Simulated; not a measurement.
Ge in the zinc blende type, held in plane at the (001) lattices named and relaxed along the normal. Left out are strains over 5 % and unequal in-plane strains. The percentages in the names "Ge -2 %", "Ge +2 %" and "Ge +3 %" count from a slightly larger Ge lattice than the strains in the columns do.

Levels used, each named beside its values: PBE (plane waves to 420 eV, PAW); r2SCAN (plane waves to 500 eV, PAW); PBE with spin-orbit coupling (plane waves to 420 eV, PAW); HSE06 (plane waves to 420 eV, PAW); HSE06 with spin-orbit coupling (plane waves to 420 eV, PAW). Geometries and values that name no level are of the first. Values not marked SOC have no spin–orbit coupling; PBE gaps are too small against experiment. HSE06 ran on meshes of its own (5×5×4, 4×4×3); its edges and gaps are taken over the mesh and over extra points off it, mostly where PBE has its edges.

```json
[
 {"in-plane lattice of": "Si +1 %", "in-plane strain (%)": "-4.080", "strain along the normal (%)": "2.79"},
 {"in-plane lattice of": "Ge -2 %", "in-plane strain (%)": "-1.910", "strain along the normal (%)": "withheld"},
 {"in-plane lattice of": "AlAs", "in-plane strain (%)": "-0.5600", "strain along the normal (%)": "0.32"},
 {"in-plane lattice of": "Ge +2 %", "in-plane strain (%)": "2.090", "strain along the normal (%)": "-1.58"},
 {"in-plane lattice of": "Ge +3 %", "in-plane strain (%)": "3.100", "strain along the normal (%)": "-2.28"}
]
```

Fit y = a + b x to the rows shown by least squares, with x the second column and y the third, and predict the withheld row.

The fit gives a = -0.090 and b = -0.707, with a root-mean-square miss of 0.010 on the rows shown. Unstrained Ge has no strain along the normal, so a should be zero; that it isn't reflects small numerical offsets, such as in the reference lattice, and not a property of Ge. At x = -1.910 it predicts 1.26; the run gives 1.26, a miss of 0.00.
